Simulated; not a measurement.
# Response to strain and stress in TiC

The reference is TiC in the rock salt structure (space group Fm-3m, No. 225; relaxed with 0.1 eV smearing).

```
TiC
1.0
    0.00000     2.14668     2.14668
    2.14668     0.00000     2.14668
    2.14668     2.14668     0.00000
C Ti
1 1
Direct
  0.00000   0.00000   0.00000
  0.50000   0.50000   0.50000
```

Cartesian axes are those of the cell as printed.

Atoms relax in every strained cell; under biaxial strain the out-of-plane vector relaxes, under stress the whole cell.

The values are results of PBEsol (PAW, scalar-relativistic without spin-orbit coupling), not measurements.

```csv
change,space group,shortest interatomic distance
base,Fm-3m (No. 225),2.147 Å
"biaxial strain +0.21 %, plane normal [001]",I4/mmm (No. 139),2.145 Å
"biaxial strain −1.78 %, plane normal [111]",R-3m (No. 166),2.129 Å
isotropic strain −5.76 %,Fm-3m (No. 225),2.023 Å
isotropic strain −1.24 %,Fm-3m (No. 225),2.120 Å
isotropic strain +1.33 %,Fm-3m (No. 225),2.175 Å
isotropic strain +5.04 %,Fm-3m (No. 225),2.255 Å
uniaxial strain ε_xx = −0.92 %,I4/mmm (No. 139),2.127 Å
uniaxial strain ε_xx = −0.83 %,I4/mmm (No. 139),2.129 Å
uniaxial strain ε_zz = −0.92 %,I4/mmm (No. 139),2.127 Å
```

Relaxations keep the symmetry of their start, so a distortion to a lower symmetry or another phase is not found. So far from ambient conditions the real material may have changed phase. Run without spin polarisation: TiC.
